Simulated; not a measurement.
A computed series for ZrS2: response to strain

Start from ZrS2 in the CdI2 type structure (space group P-3m1, No. 164; layered, stacked along the Cartesian z axis).

```xyz
3
Lattice="3.5781 0.0000 0.0000 -1.7890 3.0987 0.0000 0.0000 0.0000 5.5401" Properties=species:S:1:pos:R:3 pbc="T T T"
Zr     0.0000     0.0000     0.0000
S      0.0000     2.0658     1.4667
S      1.7890     1.0329     4.0735
```

Cartesian axes are those of the cell as printed.

Strains are applied to the cell and any free atomic positions relax; under biaxial strain the out-of-plane vector relaxes too.

Method: PBEsol-D3(BJ)/PAW, spin-orbit coupling left out.

Notes on the quantities. pressure: mean of the normal stresses, compression positive.

| change | pressure | out-of-plane strain |
|---|---|---|
| base | 0.0 GPa | – |
| biaxial strain −3.00 %, plane normal [001], relaxed out of plane | 3.7 GPa | – |
| biaxial strain −2.50 %, plane normal [001], relaxed out of plane | ___ | ___ |
| biaxial strain −2.00 %, plane normal [001], relaxed out of plane | 2.41 GPa | +0.63 % |
| biaxial strain −1.50 %, plane normal [001], relaxed out of plane | 1.78 GPa | +0.49 % |
| biaxial strain −1.00 %, plane normal [001], relaxed out of plane | 1.17 GPa | +0.33 % |
| biaxial strain +0.50 %, plane normal [001], relaxed out of plane | -0.55 GPa | -0.17 % |
| biaxial strain +1.00 %, plane normal [001], relaxed out of plane | -1.08 GPa | -0.37 % |
| biaxial strain +1.50 %, plane normal [001], relaxed out of plane | -1.60 GPa | -0.56 % |
| biaxial strain +2.50 %, plane normal [001], relaxed out of plane | -2.57 GPa | -0.98 % |

Q: Some entries are withheld; estimate them.

A: 
- biaxial strain −2.50 %, plane normal [001], relaxed out of plane, pressure: 3.07 GPa
- biaxial strain −2.50 %, plane normal [001], relaxed out of plane, out-of-plane strain: +0.76 %

No phonon test of stability was made. All final runs are without spin polarisation.
